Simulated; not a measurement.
Pressure series in hypothetical P6_3/mmc PbS

The parent structure is PbS (space group P6_3/mmc, No. 194; a = 4.9507 Å, c = 5.9159 Å; a hypothetical phase, not in the database extracts checked).

Cell and atoms are relaxed at each pressure.

Computed with PBEsol (PAW; 420 eV plane waves; spin-orbit coupling left out).

| variant | volume per atom | band gap |
|---|---|---|
| base | 31.39 Å³ | 1.29 eV |
| pressure −2 GPa | 32.95 Å³ | 1.36 eV |
| pressure −1 GPa | 32.12 Å³ | 1.33 eV |
| pressure 3 GPa | 29.63 Å³ | 1.18 eV |
| pressure 7 GPa | 27.88 Å³ | 1.04 eV |
| pressure 15 GPa | 25.44 Å³ | 0.66 eV |
| pressure 30 GPa | 22.55 Å³ | zero |
| pressure 50 GPa | 20.09 Å³ | zero |
| pressure 75 GPa | 18.06 Å³ | zero |

A case with no gap was solved on a k-mesh chosen for an insulator, which is coarse for it. Spin-orbit coupling, missing from the scalar runs, can matter with Pb. Load acts through the strain it causes; cell and atoms are relaxed under it. Whether these cells are dynamically stable was not tested. No other phases were tried under pressure. The base started in P6_3mc and relaxed to P6_3/mmc at this level. The final runs are not spin-polarised. A zero or small gap of PbS can be the functional's error rather than a property of the material.
